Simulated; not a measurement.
TlF (Pbcm, No. 57), treated with PBEsol (plane waves, PAW).

Run with plane-wave cutoff 500 eV, 8×8×8 k mesh, gaussian smearing 0.02 eV, scalar-relativistic PAW data made under PBE.

Cell (relaxed at this level):

Space group Pbcm (No. 57); a = 6.0490 Å, b = 5.5301 Å, c = 5.0340 Å, α = β = γ = 90.00°

```tsv
atom	site	symmetry	x	y	z
Tl	4d	..m	0.7422	0.0108	0.2500
F	4d	..m	0.1418	0.0763	0.2500
```

Question: Predict the band gap.

Answer: 
* **band gap**: 2.83 eV (on the SCF k mesh)

Note: the cell has widely spaced layers and the level no dispersion term, so their spacing and the moduli can rest on weak binding.

Spin–orbit coupling is not included; with these elements it can move the gap by several tenths of an eV or more.

The computed numbers hold no vibrational or temperature effects.

Cost on a shared machine: very roughly 20 core-minutes.
